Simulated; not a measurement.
Consider a 12-atom cell of (Te,Se) started in the trigonal selenium type structure, site fractions Te 0.500, Se 0.500, short-range order 0.00 in the first shell of the mixed sites (0 is random, a negative value favours unlike neighbours), space group P1 at the end. Its relaxed geometry:

```yaml
crystal:
  lattice:
    - [-4.23586, 0.03825, -5.54590]
    - [4.23782, -0.01273, -5.54752]
    - [0.04415, -7.26550, 0.01823]
  atoms:
    - { symbol: Se, position: [0.46412, 0.20648, 0.50678] }
    - { symbol: Se, position: [0.97412, 0.69696, 0.49120] }
    - { symbol: Se, position: [0.19414, 0.46006, 0.99644] }
    - { symbol: Te, position: [0.68316, 0.98103, 0.99662] }
    - { symbol: Te, position: [0.49153, 0.84478, 0.37544] }
    - { symbol: Se, position: [0.98798, 0.35856, 0.36664] }
    - { symbol: Se, position: [0.21714, 0.12606, 0.87888] }
    - { symbol: Te, position: [0.72388, 0.59569, 0.84441] }
    - { symbol: Te, position: [0.55368, 0.43626, 0.14208] }
    - { symbol: Te, position: [0.07433, 0.93972, 0.14453] }
    - { symbol: Se, position: [0.30626, 0.68091, 0.62963] }
    - { symbol: Te, position: [0.82968, 0.17348, 0.62734] }
```

Values marked by level come from PBE+D3(BJ) (plane waves to 420 eV, PAW); PBE+D3(BJ) with spin-orbit coupling (plane waves to 420 eV, PAW); HSE06 (plane waves to 420 eV, PAW). Geometries and values that name no level are of the first. Values not marked SOC have no spin–orbit coupling. Its k-point mesh 3×3×3, Fermi–Dirac width 0.01 eV. HSE06 ran on meshes of its own (2×2×2); its edges and gaps are taken over the mesh and over extra points off it, mostly where PBE has its edges.

Task: Read the alloy's volume and bond lengths off the relaxed cell, and predict its gap.

Result: 
- volume per atom: 28.46 Å³
- Te–Te neighbours (short covalent bonds and longer, weaker contacts counted together): 3.132 Å on average, from 2.840 to 3.317 (9)
- Se–Te bonds: 2.671 Å on average, from 2.640 to 2.694 (6)
- Se–Se bonds: 2.485 Å on average, from 2.452 to 2.511 (3)
- check of the structure type: not passed: over a tenth of the atoms count other neighbours than the ideal type within 1.2 times their shortest bond (scaled by covalent radii), so no mixing enthalpy is given
- PBE gap over the mesh and a search of the zone off it: 0.07 eV
- HSE06 gap (2×2×2 mesh): 0.53 eV
- PBE+SOC gap on the 3×3×3 mesh alone: 0.46 eV (PBE without SOC on the same mesh: 0.62 eV). Both miss the band edges off the mesh, so they compare with each other and not with the 0.07 eV above
